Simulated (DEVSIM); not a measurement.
Structure: isotype n-n heterojunction GaP/Si, at 300 K.

```csv
layer (left to right),material,thickness (μm),Nd (cm⁻³),τn (s),τp (s)
1,GaP,0.870,5.5e16,2.7e-6,2.7e-6
2,Si,0.330,4.6e15,2.7e-6,2.7e-6
```

Left contact: ohmic. Right contact: ohmic. Voltage is applied to the left contact. Recombination: SRH at mid-gap. Mobility is constant in doping. Where it depends on doping, it is μmin + (μ − μmin)/(1 + (N/Nref)^α).

This is a model device: material constants are rounded textbook-type values typed into the input, and sizes, dopings and lifetimes were drawn at random. Values at 300 K; Nc and Nv go as T^1.5, mobilities as T to minus their exponent, the gap by Varshni's rule with the affinity fixed. The table also holds parameters that only a changed run uses.

```
parameter             GaP        Si
----------------  -------  --------
gap (eV)             2.26     1.124
affinity (eV)         3.8      4.05
permittivity         11.1      11.7
Nc (cm⁻³)          1.8e19   2.86e19
Nv (cm⁻³)          1.9e19    3.1e19
μn (cm²/Vs)           250      1417
μp (cm²/Vs)           150       470
μn,min                 10        52
μp,min                 10        45
Nref,n             4.4e18    9.7e16
Nref,p               1e18    2.2e17
αn                    0.8      0.68
αp                   0.85      0.72
T exponent of μn      1.6       2.3
T exponent of μp     1.98       2.2
Cn (cm⁶/s)          1e-30   2.8e-31
Cp (cm⁶/s)          1e-30   9.9e-32
Varshni α (eV/K)  0.00058  0.000473
Varshni β (K)         372       636
```

Model (solved in DEVSIM): 1D drift-diffusion, Boltzmann statistics, complete ionisation; no tunnelling, impact ionisation, image-force lowering or self-heating. Band offsets follow the typed affinities; no thermionic-emission limit at abrupt steps, no polarisation charge.

Base results: potential step across the device at zero bias (V) 0.326.

Problem. What follows from this one change: temperature 300 → 500 K?

Solution. potential step across the device at zero bias 0.326 → 0.377 V.

Problem. What follows from this one change: doping Nd of layer 1 5.5e+16 → 5.5e+15 cm^-3?

Solution. potential step across the device at zero bias 0.326 → 0.267 V.
